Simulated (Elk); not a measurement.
Several settings converged on Pt (Fm-3m, 1 atom in the cell)

```yaml
crystal:
  lattice:
    - [0.00000, 1.95412, 1.95412]
    - [1.95412, 0.00000, 1.95412]
    - [1.95412, 1.95412, 0.00000]
  atoms:
    - { symbol: Pt, position: [0.00000, 0.00000, 0.00000] }
```

Base method: PBEsol, all-electron FP-LAPW, Elk's shipped species files, LAPW+lo basis in Elk.

Base settings: xctype = 22; rgkmax = 8; stype = 3; swidth = 0.00367493 Ha; ngridk = 8 8 8; gmaxvr = 14 1/bohr; nxoapwlo = 1; rmtscf = 0.88.

**The k-point mesh at a smearing width of 0.02 eV**

In this ladder: swidth = 0.000734986 Ha.

Only quantities that move along the ladder and can be compared are tabulated.

```csv
ngridk,free energy less the last step's (meV/atom)
5 5 5,304.94
6 6 6,-118.48
7 7 7,47.03
9 9 9,-33.21
11 11 11,-6.80
16 16 16,2.01
19 19 19,-0.93
23 23 23,0.47
28 28 28,0.00
```

Coarsest ngridk that holds the free energy within 5 meV/atom of the last step, with all finer ones: 16 16 16; the step before is off by 6.8 meV/atom.

**The width of Fermi-Dirac smearing**

In this ladder: ngridk = 13 13 13.

Narrow widths need finer meshes than wide ones, so the last steps can hold mesh noise.

Only quantities that move along the ladder and can be compared are tabulated; pressure and forces are left out, as mesh noise rules them at narrow widths.

| swidth | free energy less the last step's (meV/atom) | energy extrapolated to zero width less the last step's (meV/atom) |
|---|---|---|
| 0.0367493 Ha | -1468.47 | -228.23 |
| 0.0183747 Ha | -461.95 | -90.47 |
| 0.0110248 Ha | -198.34 | -40.31 |
| 0.00734986 Ha | -98.17 | -18.36 |
| 0.00367493 Ha | -23.70 | -3.42 |
| 0.00183747 Ha | 0.00 | 0.00 |

Widest swidth that holds the free energy within 5 meV/atom: not settled: the last two steps still differ by 24 meV/atom, over half the tolerance, so the ladder does not show it.

Widest swidth that holds the energy extrapolated to zero width within 2 meV/atom: not settled: the last two steps still differ by 3.4 meV/atom, over half the tolerance, so the ladder does not show it.

The extrapolation to zero width removes most of the smearing's effect on the energy.

**The SCF threshold**

Moved along: epsengy.

The mesh stays at the base's, so the ladder's end is converged at best in this setting alone.

Only quantities that move along the ladder and can be compared are tabulated.

```tsv
epspot	free energy less the last step's (meV/atom)
3.7e-05 Ha	3.37
3.7e-06 Ha	0.31
3.7e-07 Ha	0.05
3.7e-08 Ha	0.00
```

Coarsest epspot that holds the free energy within 0.5 meV/atom of the last step, with all finer ones: 3.7e-06 Ha; the step before is off by 3.4 meV/atom.

On the base run: the starting cell has typed, rounded lattice constants, without a prior relaxation at this level. Its lattice was rescaled by up to half a per cent. Spin polarisation is off. Values depend on the basis (sphere radii, cutoffs, local orbitals), which need not be converged.

Left out of this page: 2 runs of the series outside the window shown, repeating another row's setting, or not comparable; 6 runs of the series failed or unconverged.
